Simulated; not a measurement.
Starting structure for a constructed model of the (110) surface of bcc Ta, a layer of Ag in place of the second plane (bottom of the slab: a bare face, its two planes held).

```yaml
crystal:
  lattice:
    - [2.87436, 0.00000, 0.00000]
    - [-0.95812, 2.70998, 0.00000]
    - [0.00000, 0.00000, 27.50000]
  atoms:
    - { symbol: Ta, position: [0.50000, 0.50000, 0.29210] }
    - { symbol: Ta, position: [0.00000, 0.00000, 0.37744] }
    - { symbol: Ta, position: [0.50000, 0.50000, 0.46278] }
    - { symbol: Ta, position: [0.00000, 0.00000, 0.54813] }
    - { symbol: Ag, position: [0.50000, 0.50000, 0.62801] }
    - { symbol: Ta, position: [0.00000, 0.00000, 0.70790] }
```

Calculation: PBE (plane waves to 420 eV, PAW).

Set-up: 6 atoms, 11.4 Å thick at the start; mesh 14x14x1; 0.1 eV smearing; dipole correction on; 2 atoms held, the rest relaxed; symmetry of the start imposed; no spin, no spin-orbit, no U. Held atoms (counted from 1): 1, 2.

Which atoms move most when this structure relaxes, how far, and what energy is gained?

the energy falls by 0.21 eV. In PBE it lies 0.42 eV a 1x1 cell over the lowest computed structure of the same composition (a layer of Ag in place of the third plane). Moves over a fifth of the largest (Å, atoms counted from 1):

```
atom    Δx    Δy     Δz
----  ----  ----  -----
Ta6   0.00  0.00   0.33
Ag5   0.00  0.00   0.14
Ta4   0.00  0.00  -0.07
```

Path of the relaxation:

```
step  E − E_final (eV)  largest force component (eV/Å)
----  ----------------  ------------------------------
1                0.206                           1.421
2                0.050                           0.773
3                0.002                           0.137
4                0.000                           0.065
5                0.000                           0.003
```
